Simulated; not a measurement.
The starting structures come from a database of crystals and need not be the phases stable at ambient conditions.

## Evanescent states of CaSnO₃ (R-3, not sure to be the ambient phase, 10 atoms a cell, 13.5 Å³ an atom) along the normal of (110)

These are PBEsol (plane waves, PAW) values and carry that method's errors.

No gap correction and no spin-orbit coupling.

Energies count from the valence-band top; κ is the least over a 6×4 mesh across the current.

| E (eV) | κ (1/Å) | where |
|---|---|---|
| 0.07 | 0.160 | off Γ |
| 0.23 | 0.227 | Γ |
| 0.38 | 0.243 | Γ |
| 0.53 | 0.256 | Γ |
| 0.68 | 0.265 | Γ |
| 0.82 | ? | Γ |
| 0.97 | ? | Γ |
| 1.12 | ? | Γ |
| 1.27 | ? | Γ |
| 1.43 | ? | Γ |
| 1.57 | ? | Γ |
| 1.73 | ? | Γ |
| 1.88 | ? | Γ |
| 2.02 | ? | Γ |
| 2.17 | ? | Γ |
| 2.33 | 0.226 | Γ |
| 2.48 | 0.207 | Γ |
| 2.62 | 0.184 | Γ |
| 2.77 | 0.152 | Γ |
| 2.92 | 0.108 | Γ |

Question: Fill in the missing entries.

Answer: 
- 0.82, κ (1/Å): 0.272
- 0.97, κ (1/Å): 0.277
- 1.12, κ (1/Å): 0.280
- 1.27, κ (1/Å): 0.280
- 1.43, κ (1/Å): 0.279
- 1.57, κ (1/Å): 0.276
- 1.73, κ (1/Å): 0.270
- 1.88, κ (1/Å): 0.263
- 2.02, κ (1/Å): 0.253
- 2.17, κ (1/Å): 0.241
